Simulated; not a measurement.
The starting structures come from a database of crystals and need not be the phases stable at ambient conditions.

 Where the default PAW files enter, the runs use the earlier of the program's two default sets.

Here is the system:

```
TiO2
1.0
    4.54535     0.00000     0.00000
    0.00000     4.90920     0.00000
    0.00000     0.00000     5.51962
Ti O
4 8
Direct
  0.50000   0.75000   0.67299
  0.50000   0.25000   0.32701
  0.00000   0.25000   0.82701
  0.00000   0.75000   0.17299
  0.27145   0.08135   0.61828
  0.72855   0.91865   0.38172
  0.22855   0.58135   0.88172
  0.77145   0.41865   0.11828
  0.77145   0.91865   0.88172
  0.22855   0.08135   0.11828
  0.72855   0.41865   0.61828
  0.27145   0.58135   0.38172
```

Space group of this cell: Pbcn. The cell is taken as given; by r2SCAN its mean pressure is -1.1 GPa.

All values below come from r2SCAN (plane waves, PAW).

The current runs along the normal of the first two printed vectors; no spin-orbit coupling. Scaled by the factor s: all lengths (ions clamped). Meshes 8×6×6 and 8×6 across the current in all rows.

```csv
s,mean pressure (GPa),band gap (eV)
0.98,16.1,3.22
1.00,-1.1,2.99
1.02,-14.2,?
```

Question: Take the slope of the band gap against ln s from the two given rows, extrapolate to s = 1.02, and say what the run there gives.

Answer: Slope = (3.22 − 2.99) / ln 0.98 = -11.4 eV. The line gives 2.99 + (-11.4) × ln 1.02 = 2.76 eV. The run gives 2.77 eV, on the line to within about 0.01 eV.
